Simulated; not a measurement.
The structure below was relaxed with PBE, PAW, 420 eV (scalar-relativistic without spin-orbit coupling), earlier PAW set.

Space group I4/mmm (No. 139); a = b = 4.6637 Å, c = 9.3158 Å, α = β = γ = 90.00°

```tsv
atom	site	symmetry	x	y	z
N	4e	4mm	0.0000	0.0000	0.2462
N	4c	mmm.	0.0000	0.5000	0.0000
Y	2b	4/mmm	0.0000	0.0000	0.5000
Zr	2a	4/mmm	0.0000	0.0000	0.0000
Zr	4d	-4m2	0.0000	0.5000	0.2500
```

Problem. Write out a cell with all atoms.

Solution. 
```cif
data_N8Y2Zr6
_chemical_formula_sum 'N8 Y2 Zr6'
_space_group_name_H-M_alt 'P 1'
_space_group_IT_number 1
_cell_length_a 4.66374
_cell_length_b 4.66374
_cell_length_c 9.31579
_cell_angle_alpha 90.000
_cell_angle_beta 90.000
_cell_angle_gamma 90.000
loop_
_space_group_symop_operation_xyz
  'x, y, z'
loop_
_atom_site_label
_atom_site_type_symbol
_atom_site_fract_x
_atom_site_fract_y
_atom_site_fract_z
_atom_site_occupancy
N1 N 0.50000 0.50000 0.25380 1
N2 N 0.00000 0.00000 0.24620 1
N3 N 0.50000 0.00000 0.00000 1
N4 N 0.00000 0.50000 0.00000 1
Y1 Y 0.50000 0.50000 0.00000 1
Zr1 Zr 0.00000 0.00000 0.00000 1
Zr2 Zr 0.00000 0.50000 0.25000 1
Zr3 Zr 0.50000 0.00000 0.25000 1
N5 N 0.00000 0.00000 0.75380 1
N6 N 0.50000 0.50000 0.74620 1
N7 N 0.00000 0.50000 0.50000 1
N8 N 0.50000 0.00000 0.50000 1
Y2 Y 0.00000 0.00000 0.50000 1
Zr4 Zr 0.50000 0.50000 0.50000 1
Zr5 Zr 0.50000 0.00000 0.75000 1
Zr6 Zr 0.00000 0.50000 0.75000 1
```
This is the conventional cell.

Each cell is one ordered arrangement of few atoms, which overstates ordering effects compared with a random alloy. Stability against distortions was not tested. The final runs are not spin-polarised. An odd electron count without spin: YZr3N4. The cell was made from ZrN by this change: x(Y) = 0.25, 8 atoms, I4/mmm.
